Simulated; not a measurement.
Consider the following.

End structure of N on the 1x1 (111) surface of fcc Ag, one in a 2x2 cell, started at the site 'bridge Ag-Ag (span 2.9 Å)':

```
CELL_PARAMETERS angstrom
      5.86677     0.00000     0.00000
     -2.93338     5.08077     0.00000
      0.00000     0.00000    26.50000
ATOMIC_POSITIONS crystal
  Ag 0.16667 0.33333 0.36572
  Ag 0.16667 0.83333 0.36572
  Ag 0.66667 0.33333 0.36572
  Ag 0.66667 0.83333 0.36572
  Ag 0.33333 0.16667 0.45551
  Ag 0.33333 0.66667 0.45551
  Ag 0.83333 0.16667 0.45551
  Ag 0.83333 0.66667 0.45551
  Ag 0.99864 0.99932 0.54454
  Ag 0.99865 0.49932 0.54618
  Ag 0.49867 0.99939 0.54455
  Ag 0.49867 0.49927 0.54455
  Ag 0.15867 0.33864 0.63563
  Ag 0.15867 0.82002 0.63563
  Ag 0.67729 0.33864 0.63566
  Ag 0.66496 0.83248 0.63331
  N  0.33146 0.16573 0.67647
```

Model: 17-atom slab, 7.1 Å thick at the start under the adsorbate (thin: gaps and levels are the slab's own), 6x6x1 mesh, Fermi-Dirac 0.1 eV, dipole correction, single point; on the structure that PBE left under its start's symmetry; spin-polarised, no spin-orbit, no U, no dispersion correction. The starting moment vanished. The program's check for a lower electronic state was not made. At the end it is bonded to 3 Ag. In PBE it is, or lies within 0.03 eV of, the lowest of the starts that converged; the order may differ at this level.

A negative adsorption energy means that the adsorbate is more stable on the surface than in its reference.

Task: Predict the adsorption energy against ½ N2(g) at the same level from r2SCAN, at the PBE geometry and the start's symmetry.

Result: 3.01 eV

Task: What change of the step from the bottom to the top vacuum level, against the clean slab does r2SCAN, at the PBE geometry and the start's symmetry give?

Result: 1.16 eV

Task: What change of the work function does r2SCAN, at the PBE geometry and the start's symmetry give?

Result: 1.21 eV

Task: Estimate the work function of the top face that r2SCAN, at the PBE geometry and the start's symmetry returns for this input.

Result: 5.61 eV
